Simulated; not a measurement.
Cubic perovskite BaHfO₃ was calculated with r²SCAN (PAW).

Settings: plane-wave cutoff 560 eV, 8×8×8 k mesh, Fermi–Dirac smearing 0.01 eV, scalar-relativistic PAW data made under PBE.

Results at a series of volumes:

```csv
V (Å³/atom),E − E_lowest (meV/atom),P (GPa)
13.702,31.27,12.10
13.993,13.39,7.63
14.285,3.23,3.61
14.576,0.00,0.00
14.868,3.00,-3.24
15.160,11.60,-6.16
15.451,25.22,-8.77
```

Problem. Estimate the bulk modulus and its pressure derivative from these points.

Solution. V0 = 14.577 Å³/atom, B0 = 171 GPa, B′ = 4.3 (fit to the energies at full precision).

Measured, for comparison: equilibrium volume per atom 14.51 Å³/atom (room temperature, not corrected to a static lattice; as tabulated in Zhao et al. (2008), arXiv:0809.3506). Computed less measured: equilibrium volume per atom +0.5 %.

Note: the relaxation could not lower the start's symmetry, so the cell can be a saddle point above a distorted one.

Spin–orbit coupling is not included.
